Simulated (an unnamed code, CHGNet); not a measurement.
For YOF (R-3m, No. 166, 6 atoms in the primitive cell; a and c are those of the hexagonal cell, which is three times as large; start mp-3637), the machine-learned potential CHGNet 0.3.0 (trained on PBE and PBE+U data) gives:

- equilibrium lattice constant a: 3.829 Å
- c axis length: 19.186 Å

Problem. What does PBEsol (PAW; the unnamed code) give for the same quantities?

Solution. 
- lattice constant a: 3.774 Å (falls by 1.4 %)
- lattice parameter c: 18.818 Å (decreases by 1.9 %)

Changes are worked out from the printed values.

Unless a cell is named, each level is at its own relaxed cell (CHGNet 0.3.0 13.53, PBEsol 12.90 Å³/atom).

Caveats: the relaxation could not lower the start's symmetry, so the cell can be a saddle point above a distorted one (CHGNet 0.3.0). The unnamed code's density-functional and Hartree–Fock values are scalar-relativistic unless marked +SOC, with PAW data made under PBE.

A start named mp-… is a Materials Project structure, which need not be a measured phase.
